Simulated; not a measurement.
How far PBE and PBEsol part for GaP, uniaxial strain ε_yy = +3.02 %

Base system: GaP in the zinc blende structure (space group F-43m, No. 216; a = 5.5064 Å). Axes: x, y, z lie along the cube axes.

(Cell as relaxed with PBE.)

Levels (PAW, earlier PAW set): PBE (420 eV, without spin-orbit coupling); PBEsol (420 eV, no spin-orbit coupling).

Each level relaxes its own structure.

| base | PBE | PBEsol |
|---|---|---|
| volume per atom | 20.87 Å³ | 20.11 Å³ |
| lattice parameter a | 5.506 Å | 5.439 Å |
| band gap | 1.58 eV | 1.45 eV |

Modification: uniaxial strain ε_yy = +3.02 %, all other strain components held at zero; the atoms relax in the strained cell.

| quantity | PBE | PBEsol |
|---|---|---|
| energy relative to the base (free energy F) | +7.2 meV/atom | (withheld) |
| band gap | 1.27 eV | (withheld) |
| stress (xx, yy, zz, yz, xz, xy; compression positive) | (-1.39, -3.64, -1.39, 0.00, 0.00, 0.00) GPa | (withheld) |

Task: Predict the PBEsol column.

Result: 
- energy relative to the base (free energy F), PBEsol: +7.5 meV/atom
- band gap, PBEsol: 1.37 eV
- stress (xx, yy, zz, yz, xz, xy; compression positive), PBEsol: (-1.61, -3.93, -1.61, 0.00, 0.00, 0.00) GPa

PBE's band gap lies 0.093 eV below PBEsol's. Neither level is exact; PBEsol is the comparison here, not a measurement.

No phonon test of stability was made.
